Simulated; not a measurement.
Levels about the gap of amorphous Nb40O100 (140 atoms in a cell of 2055 Å³, 4.30 g/cm³; zone centre alone, so wide bands show as single levels with stretches between that a denser mesh fills), at the geometry that PBE relaxed, where it gives 0.7 GPa on a denser mesh. The participation number counts the atoms over which a state spreads; weights are charges in smoothed Voronoi cells. The levels come from a single point, so bond lengths are those of that geometry. Method of the levels: PBE, scalar-relativistic without spin-orbit coupling. Sampling: the zone centre alone; Fermi-Dirac width 0.02 eV; no spin polarisation. At PBE the levels at the filled edge of the gap are localised (band-tail or defect states).

A CHGNet melt-quench gave the starting glass, which DFT then relaxed. O atoms were pushed apart under 1.9 Å during the dynamics, to hinder bonds among them. The hot cell started wider than the set density and was brought back towards it in steps. It is the lowest in DFT energy of 4 quenches. It is a model cell: composition and starting density were chosen by hand, and all elements were melted together. No dispersion term was used. Its density started from a set value of 4.30 and ended at 4.30 g/cm³. The simulated quench (nominally 98 K/ps over its main leg) is rapid and tends to freeze in more defects than a deposited or slowly cooled glass has. A cell of this size samples the disorder only roughly. The volume was held where the preparation left it and the shape relaxed, at a PBE pressure of 0.7 GPa. Stress components on the final sampling reach 0.7 GPa.

```csv
"E - E(highest filled), eV",filling,participation number,largest on,weight O,weight Nb
-0.24,filled,41.6,"O, 2 neighbours",0.95,0.05
-0.23,filled,37.1,"O, 2 neighbours",0.96,0.04
-0.20,filled,29.3,"O, 2 neighbours",0.95,0.05
-0.15,filled,33.2,"O, 2 neighbours",0.96,0.04
-0.14,filled,37.8,"O, 2 neighbours",0.95,0.05
-0.06,filled,28.1,"O, 2 neighbours",0.96,0.04
0.00,filled,16.8,"O, 2 neighbours",0.96,0.04
2.65,empty,24.5,"Nb, 7 neighbours",0.30,0.70
2.71,empty,30.0,"Nb, 7 neighbours",0.31,0.69
2.80,empty,31.5,"Nb, 7 neighbours",0.31,0.69
2.83,empty,40.1,"Nb, 6 neighbours",0.30,0.70
2.86,empty,30.8,"Nb, 7 neighbours",0.31,0.69
2.90,empty,47.1,"Nb, 6 neighbours",0.30,0.70
2.94,empty,30.2,"Nb, 6 neighbours",0.31,0.69
```

Most localised among these is the filled level at +0.00 eV, on a O atom, which has 2 neighbours (Nb 1.94 Å, Nb 1.94 Å).
